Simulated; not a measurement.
Data:

```yaml
crystal:
  lattice:
    - [3.78126, 0.00000, 0.00000]
    - [0.00000, 3.78126, 0.00000]
    - [0.00000, 0.00000, 3.76464]
  atoms:
    - { symbol: La, position: [0.50000, 0.50000, 0.50000] }
    - { symbol: Al, position: [0.00000, 0.00000, 0.00000] }
    - { symbol: O, position: [0.00000, 0.50000, 0.00000] }
    - { symbol: O, position: [0.50000, 0.00000, 0.00000] }
    - { symbol: O, position: [0.00000, 0.00000, 0.50000] }
```

Calculation: PBEsol with spin-orbit coupling, rigid bands (plane waves, PAW). Condition of this run: biaxial stress xx = yy = -1 GPa (compression positive) (the target of the relaxation). How the cell was made: cell and atoms relaxed with PBEsol, then loaded as said. The five-atom cell keeps the octahedra untilted, as in the high-temperature cubic perovskite; real LaAlO₃ at 300 K is rhombohedral, with tilted octahedra.

Task: What conductivity effective mass do dilute holes have at 300 K?

Result: 1.86 (x), 1.86 (y), 1.13 (z) mₑ.

Task: What conductivity effective mass do dilute electrons have at 300 K?

Result: 0.53 (x), 0.53 (y), 0.65 (z) mₑ.

Task: And the band gap?

Result: 3.39 eV at this level; semilocal functionals usually fall short of the measured gap.

Rigid bands, one relaxation time for all states, no polarons.
